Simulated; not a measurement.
Strongest site found for several adsorbates on rock-salt TiN (100) (N + Ti on top).

Host crystal: rock-salt TiN, a metal or without a clear band gap (PBE).

The numbers are results of PBE (plane waves to 420 eV, PAW), not measurements.

Counted are starts at which the adsorbate stayed whole and on top. Thin slabs; no dispersion, zero-point or thermal terms; negative values mean that the adsorbate is more stable on the surface than in its reference. Against a bulk metal, a positive value doesn't mean that a free atom would stay unbound.

```
adsorbate, area an adsorbate          reference  bonded to  E_ads (eV)  shortest bond to the host (Å)
----------------------------  -----------------  ---------  ----------  -----------------------------
Y, 36 Å²                       an atom of hcp Y   N + 4 Ti        1.57                     (withheld)
Sc, 36 Å²                     an atom of hcp Sc   N + 4 Ti  (withheld)                           2.00
S, 36 Å²                                ⅛ S8(g)         Ti       -0.70                     (withheld)
S, 18 Å²                                ⅛ S8(g)         Ti  (withheld)                           2.22
```

Task: Fill in the missing entries.

Result: 
- Y, 36 Å², shortest bond to the host (Å): 2.17
- Sc, 36 Å², E_ads (eV): 1.63
- S, 36 Å², shortest bond to the host (Å): 2.12
- S, 18 Å², E_ads (eV): -0.36
